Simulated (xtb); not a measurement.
xtb 6.7.1, GFN1-xTB: Ba(fmdH)2(tmeda) (C[N]1(C)CC[N](C)(C)->[Ba]<-123([NH]C=[NH]->2)[NH]C=[NH]->3), 37 atoms. The geometry is a generated start, not checked to be a minimum at this level.

```
Property                                                                                                       Result
------------------------  -------------------------------------------------------------------------------------------
method                                                                                                       GFN1-xTB
--acc                                                                                                     1 (default)
--etemp (K)                                                                                             300 (default)
detailed input (--input)  none: ANC optimiser, Lindh (1995) Hessian, microcycle=20, maxdispl=1.0, hlow=0.01 (default)
basis functions                                                                                                   110
valence electrons                                                                                                  86
```

The structure is relaxed from this start with --opt LEVEL for the levels crude, sloppy, loose, lax, normal, tight, vtight, extreme, once each. Up to the end of the extreme run atoms move by at most 1.4 Å along an axis.

### Question
What is the loosest level that ends within 5 meV of the extreme run, and how many cycles does it take?

### Answer
normal: 121 cycles against 151, ending 0.36 meV above.

| level | cycles | energy above the extreme run (meV) | gradient norm (eV/Å) |
|---|---|---|---|
| crude | 5 | 140 | 0.45 |
| sloppy | 9 | 120 | 0.14 |
| loose | 13 | 110 | 0.13 |
| lax | 15 | 110 | 0.066 |
| normal | 121 | 0.36 | 0.032 |
| tight | 126 | 0.17 | 0.0093 |
| vtight | 144 | 0.012 | 0.0012 |
| extreme | 151 | — | 0.00051 |
